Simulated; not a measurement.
A structure of (Pb,Sn)Se alloy cell Pb3Sn5Se8 (rock salt start) off equilibrium:

```xyz
16
Lattice="-0.0003 6.1168 6.1170 6.1173 -0.0003 6.1170 6.1162 6.1158 0.0007" Properties=species:S:1:pos:R:3 pbc="T T T"
Sn    -0.0163    -0.0306    -0.0260
Sn     3.0305     3.0327    -0.0007
Sn     3.0639     0.0224     3.0793
Pb     6.1485     3.0875     3.0738
Sn    -0.0007     3.0353     3.0321
Pb     3.0451     6.0896     3.0562
Sn     3.0438     3.0666     6.1221
Pb     6.1135     6.1353     6.1262
Se     3.0571     3.0553     3.0637
Se     6.1378     6.1436     3.0245
Se     6.0936     3.0140     6.1269
Se     9.1735     6.0940     6.0967
Se     3.0577     6.1539     6.1670
Se     6.1319     9.2119     6.0928
Se     6.0897     6.0711     9.1706
Se     9.1870     9.1656     9.1627
```

Method: PBE (plane waves to 420 eV, PAW). Spin–orbit coupling is left out. Its k-point mesh 4×4×4, Fermi–Dirac width 0.01 eV.

### Question
What forces act on the atoms (eV/Å, in the order given), and what is the pressure?

### Answer
| atom | Fx | Fy | Fz |
|---|---|---|---|
| Sn1 | 0.006 | 0.049 | 0.046 |
| Sn2 | 0.017 | 0.023 | 0.012 |
| Sn3 | -0.014 | -0.044 | -0.040 |
| Pb4 | -0.054 | -0.068 | -0.057 |
| Sn5 | -0.001 | 0.041 | 0.031 |
| Pb6 | 0.023 | 0.072 | 0.022 |
| Sn7 | -0.004 | -0.032 | 0.018 |
| Pb8 | -0.019 | -0.046 | -0.040 |
| Se9 | -0.128 | -0.185 | -0.042 |
| Se10 | 0.062 | 0.028 | -0.077 |
| Se11 | 0.086 | 0.017 | 0.100 |
| Se12 | 0.157 | 0.100 | -0.033 |
| Se13 | -0.163 | -0.109 | -0.015 |
| Se14 | -0.045 | -0.010 | -0.066 |
| Se15 | -0.052 | 0.011 | 0.120 |
| Se16 | 0.129 | 0.154 | 0.021 |

Pressure: 0.06 GPa.
